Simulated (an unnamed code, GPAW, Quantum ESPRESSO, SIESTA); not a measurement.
# Code comparison for BeO (P1, 8 atoms in the cell)

Self-consistent single point, at a second geometry (atoms moved at random). First geometry:

```
BeO
1.0
    2.71731     0.00000     0.00000
   -1.35866     2.35326     0.00000
    0.00000     0.00000     8.89578
Be O
4 4
Direct
  0.00000   0.00000   0.00000
  0.00000   0.00000   0.50000
  0.66667   0.33333   0.75018
  0.33333   0.66667   0.25018
  0.00000   0.00000   0.81216
  0.00000   0.00000   0.31216
  0.66667   0.33333   0.56329
  0.33333   0.66667   0.06329
```

Second geometry:
```
CELL_PARAMETERS angstrom
      2.71731     0.00000     0.00000
     -1.35866     2.35326     0.00000
      0.00000     0.00000     8.89578
ATOMIC_POSITIONS crystal
  Be 0.97115 0.96498 0.99521
  Be 0.02155 0.02631 0.50085
  Be 0.66235 0.35004 0.74916
  Be 0.34312 0.69045 0.25807
  O  0.02808 0.00133 0.81656
  O  0.98288 0.99378 0.30310
  O  0.65599 0.31633 0.56752
  O  0.33488 0.65678 0.06080
```

Shared settings, as the unnamed code writes them: kpoints.mp_grid.grid = 14 14 4; scf.occupations.method = gaussian; scf.occupations.width = 0.2 eV. Potentials and cutoffs stand in the table.

```csv
code,model,ΔF from the first geometry (meV/atom),pressure (GPa),largest force (eV/Å),gap on the mesh (eV),cutoff
unnamed code,"PBE, default PAW files",60.8,-1.62,2.965,5.716,420 eV
SIESTA,"GGA PBE, numerical atomic orbitals DZP, PseudoDojo PBE standard norm-conserving potentials (rewritten from UPF to PSML)",65.1,-0.54,3.037,5.688,grid 350 Ry
GPAW,"PBE, GPAW PAW datasets PBE (gpaw-data 1.0.1)",63.2,–,3.036,–,950 eV
Quantum ESPRESSO,"PBE, GBRV 1.5 ultrasoft (PBE) pseudopotentials",61.5,-0.31,2.991,5.753,40 Ry
```

Size of the force on each atom (eV/Å): Sizes of forces hide their directions.

```json
[
 {"code": "unnamed code", "Be1": "1.677", "Be2": "0.870", "Be3": "1.335", "Be4": "2.771", "O5": "1.818", "O6": "2.965", "O7": "1.491", "O8": "0.583"},
 {"code": "SIESTA", "Be1": "1.696", "Be2": "0.966", "Be3": "1.563", "Be4": "2.791", "O5": "1.815", "O6": "3.037", "O7": "1.667", "O8": "0.704"},
 {"code": "GPAW", "Be1": "1.747", "Be2": "0.934", "Be3": "1.395", "Be4": "2.844", "O5": "1.886", "O6": "3.036", "O7": "1.546", "O8": "0.652"},
 {"code": "Quantum ESPRESSO", "Be1": "1.668", "Be2": "0.884", "Be3": "1.374", "Be4": "2.786", "O5": "1.842", "O6": "2.991", "O7": "1.504", "O8": "0.603"}
]
```

A dash marks a value that a program does not give, or that is left out as unsure.

No gap is tabulated for GPAW: it is not read from that output, or partly filled or unconverged empty levels leave it unsure.

Gaps are read on the mesh.

The spread over the programs that give each value: ΔF from the first geometry within 4.3 meV/atom; pressure within 1.31 GPa; largest force within 0.072 eV/Å; gap on the mesh within 0.065 eV.

SIESTA uses small atom-centred bases, whose incompleteness enters pressures, forces and empty levels differently from a plane-wave cutoff. The unnamed code's pressure is given at a fixed set of plane waves, as the other plane-wave codes print theirs; with its correction for the finite basis it is -0.77 GPa (the shift of 0.85 GPa shows how far the cutoff is from converged). The pressure of GPAW is left out: its cutoff lies under the one at which its stress was checked. In the force vectors, SIESTA (by 0.223) lies more than 0.08 eV/Å from the median of the plane-wave programs.

The starting cell was generated: these elements placed on a structure prototype, without a prior relaxation; it need not be a known phase or ordering of this composition. Its lattice was rescaled by a random factor within 2.5 % of one. For this run, on top of that: atoms moved at random.

Keys are those of the unnamed code.
